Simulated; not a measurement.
The parent structure is Nb in the bcc (W type) structure (space group Im-3m, No. 229; a = 3.3115 Å; relaxed with 0.1 eV smearing). Axes: x, y, z lie along the cube axes.

Computed with PBE/PAW, scalar-relativistic without spin-orbit coupling.

Modification: a pure shear with ε_yz = ε_zy = -0.0214, atoms relaxed at fixed cell.

Predict the stress tensor and what it implies for the stiffness.

Stress of the strained cell less that of the base (GPa, compression positive):
```
    0.3     0.0     0.0
    0.0     0.0     0.7
    0.0     0.7     0.0
```

Then −Δσ/γ with γ = 2ε = -0.0428 gives secant stiffness values (nonlinear terms included at this strain): C44 ≈ 15 GPa.

Whether these cells are dynamically stable was not tested. All final runs are without spin polarisation.
